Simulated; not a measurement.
Start from AlCr2C (space group P6_3/mmc, No. 194; non-magnetic).

```xyz
8
Lattice="2.8118 0.0000 0.0000 -1.4059 2.4351 0.0000 0.0000 0.0000 12.5992" Properties=species:S:1:pos:R:3 pbc="T T T"
Al     0.0000     1.6234     9.4494
Al     1.4059     0.8117     3.1498
Cr     0.0000     1.6234     1.0630
Cr     1.4059     0.8117     7.3626
Cr     1.4059     0.8117    11.5362
Cr     0.0000     1.6234     5.2366
C      0.0000     0.0000     0.0000
C      0.0000     0.0000     6.2996
```

Method: PBEsol, without spin-orbit coupling.

Base values:

| Item | Result |
|---|---|
| Band gap | zero |
| Lattice parameter a | 2.812 Å |

One thing is altered: full substitution C → Be, then cell and atoms are relaxed.

Tabulated Pauling electronegativity and covalent radius: C 2.55, 0.76 Å; Be 1.57, 0.96 Å.

Question: Estimate the effect on the band gap and lattice parameter a.

Answer: The band gap remains zero; the lattice parameter a shrinks by 0.248 Å to 2.564 Å.

No phonon test of stability was made. As relaxed here, BeAlCr2 is a hypothetical phase, not in the database extracts checked. Starting moments died away, wholly or in part, for C → Be and the base; another magnetic solution may exist. The final runs are not spin-polarised. BeAlCr2 kept the space group P6_3/mmc but left the parent's bonding arrangement on relaxing: c grew from 12.599 to 16.226 Å and the volume per atom rose from 10.78 to 11.54 Å³. The shorter a thus reflects a rearrangement of the layers, not a smaller cell.
